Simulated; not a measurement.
Base system: Ge in the diamond structure (space group Fd-3m, No. 227; a = 5.762 Å). Axes: x, y, z lie along the cube axes.

Level of theory: PBE, PAW, 420 eV (no spin-orbit coupling).

Strains are applied to the cell and any free atomic positions relax; under biaxial strain the out-of-plane vector relaxes too.

One change was made to it. Results:

```tsv
quantity	base	after
pressure (mean of the normal stresses, compression positive)	0.0 GPa	-0.8 GPa
energy relative to the base (free energy F)	0 meV/atom	+1.4 meV/atom
volume per atom	23.91 Å³	24.23 Å³
```

### Question
What was done to the base?
(A) biaxial strain −2.08 %, plane normal [111], relaxed out of plane
(B) biaxial strain −0.83 %, plane normal [111], relaxed out of plane
(C) biaxial strain +2.08 %, plane normal [111], relaxed out of plane
(D) biaxial strain +0.83 %, plane normal [111], relaxed out of plane

### Answer
D, biaxial strain +0.83 %, plane normal [111], relaxed out of plane. For comparison, the pressure in the other runs: biaxial strain −0.83 %, plane normal [111], relaxed out of plane gives 0.8 GPa; biaxial strain −2.08 %, plane normal [111], relaxed out of plane gives 2.2 GPa; biaxial strain +2.08 %, plane normal [111], relaxed out of plane gives -1.8 GPa.

Stability against distortions was not tested.
